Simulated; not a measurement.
Start of a relaxation of TaSe2 on TiS2 (TiS2 octahedral (1T); TaSe2 trigonal-prismatic (1H); facing atoms over hollows or bridges; layers strained to one cell):

```yaml
crystal:
  lattice:
    - [3.37198, 0.00000, 0.00000]
    - [-1.68599, 2.92022, 0.00000]
    - [0.00000, 0.00000, 27.32000]
  atoms:
    - { symbol: S, position: [0.66667, 0.33333, 0.32943] }
    - { symbol: Ti, position: [0.00000, 0.00000, 0.38177] }
    - { symbol: S, position: [0.33333, 0.66667, 0.43411] }
    - { symbol: Se, position: [0.66667, 0.33333, 0.54758] }
    - { symbol: Ta, position: [0.33333, 0.66667, 0.60908] }
    - { symbol: Se, position: [0.66667, 0.33333, 0.67057] }
```

These are PBE+D3(BJ) (plane waves to 420 eV, PAW) values and carry that method's errors. Spin–orbit coupling is left out; the runs are not spin-polarised. Its k-point mesh 15×15×1, Fermi–Dirac width 0.05 eV. A dipole correction is on.

Held fixed: the whole cell; free forces relaxed under 0.012 eV/Å.

Q: What does it relax into, and how much energy is released?

A: The energy falls by 0.024 eV, and the end has space group P3m1, which the start had and the run cannot lower; the largest move of an atom within the cell is 0.135 Å (Se4).

```yaml
crystal:
  lattice:
    - [3.37198, 0.00000, 0.00000]
    - [-1.68599, 2.92022, 0.00000]
    - [0.00000, 0.00000, 27.32000]
  atoms:
    - { symbol: S, position: [0.66667, 0.33333, 0.33374] }
    - { symbol: Ti, position: [0.00000, 0.00000, 0.38599] }
    - { symbol: S, position: [0.33333, 0.66667, 0.43829] }
    - { symbol: Se, position: [0.66667, 0.33333, 0.54265] }
    - { symbol: Ta, position: [0.33333, 0.66667, 0.60466] }
    - { symbol: Se, position: [0.66667, 0.33333, 0.66722] }
```
